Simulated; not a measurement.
A structure of GaS on WTe2 (WTe2 trigonal-prismatic (1H), a metastable form; layers strained to one cell) off equilibrium:

```yaml
crystal:
  lattice:
    - [3.51016, 0.00000, 0.00000]
    - [-1.75508, 3.03989, 0.00000]
    - [0.00000, 0.00000, 29.36000]
  atoms:
    - { symbol: Te, position: [0.66667, 0.33333, 0.30654] }
    - { symbol: W, position: [0.33333, 0.66667, 0.36819] }
    - { symbol: Te, position: [0.66667, 0.33333, 0.42984] }
    - { symbol: S, position: [0.66667, 0.33333, 0.53542] }
    - { symbol: Ga, position: [0.00000, 0.00000, 0.57255] }
    - { symbol: Ga, position: [0.00000, 0.00000, 0.65634] }
    - { symbol: S, position: [0.66667, 0.33333, 0.69346] }
```

The numbers are results of PBE+D3(BJ) (plane waves to 420 eV, PAW), not measurements. Scalar-relativistic, without spin–orbit coupling. Its k-point mesh 9×9×1, Fermi–Dirac width 0.01 eV. A dipole correction is on.

**Question.** What forces act on the atoms (eV/Å, in the order given)?

**Answer.** 
```json
[
 {"atom": "Te1", "Fx": "0.000", "Fy": "0.000", "Fz": "-0.200"},
 {"atom": "W2", "Fx": "0.000", "Fy": "0.000", "Fz": "-0.111"},
 {"atom": "Te3", "Fx": "0.000", "Fy": "0.000", "Fz": "-0.577"},
 {"atom": "S4", "Fx": "0.000", "Fy": "0.000", "Fz": "0.277"},
 {"atom": "Ga5", "Fx": "0.000", "Fy": "0.000", "Fz": "0.676"},
 {"atom": "Ga6", "Fx": "0.000", "Fy": "0.000", "Fz": "-0.458"},
 {"atom": "S7", "Fx": "0.000", "Fy": "0.000", "Fz": "0.393"}
]
```
